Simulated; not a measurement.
## CaS: response to strain

Start from CaS in the rock salt structure (space group Fm-3m, No. 225; a = 5.633 Å). Axes: x, y, z lie along the cube axes.

Strains are applied to the cell and any free atomic positions relax; under biaxial strain the out-of-plane vector relaxes too.

The values are results of PBEsol/PAW, scalar-relativistic without spin-orbit coupling, not measurements.

Notes on the quantities. energy relative to the base: free energy F; pressure: mean of the normal stresses, compression positive.

| change | smallest direct gap | energy relative to the base | pressure | out-of-plane strain |
|---|---|---|---|---|
| base | 3.00 eV | 0 meV/atom | 0.00 GPa | – |
| biaxial strain −2.50 %, plane normal [111], relaxed out of plane | 2.82 eV | +11 meV/atom | 2.11 GPa | +1.82 % |
| biaxial strain −2.08 %, plane normal [111], relaxed out of plane | 2.85 eV | +7.3 meV/atom | 1.73 GPa | +1.51 % |
| biaxial strain −1.67 %, plane normal [111], relaxed out of plane | 2.88 eV | +4.7 meV/atom | 1.37 GPa | +1.21 % |
| biaxial strain −1.25 %, plane normal [111], relaxed out of plane | 2.91 eV | +2.6 meV/atom | 1.01 GPa | +0.91 % |
| biaxial strain −0.83 %, plane normal [111], relaxed out of plane | 2.94 eV | +1.1 meV/atom | 0.66 GPa | +0.60 % |
| biaxial strain −0.42 %, plane normal [111], relaxed out of plane | 2.97 eV | +0.3 meV/atom | 0.33 GPa | +0.30 % |
| biaxial strain +0.42 %, plane normal [111], relaxed out of plane | 2.99 eV | +0.3 meV/atom | -0.33 GPa | -0.31 % |
| biaxial strain +1.25 %, plane normal [111], relaxed out of plane | 2.97 eV | +2.5 meV/atom | -0.94 GPa | -0.92 % |
| biaxial strain +2.08 %, plane normal [111], relaxed out of plane | 2.95 eV | +6.8 meV/atom | -1.53 GPa | -1.53 % |

No phonon test of stability was made.
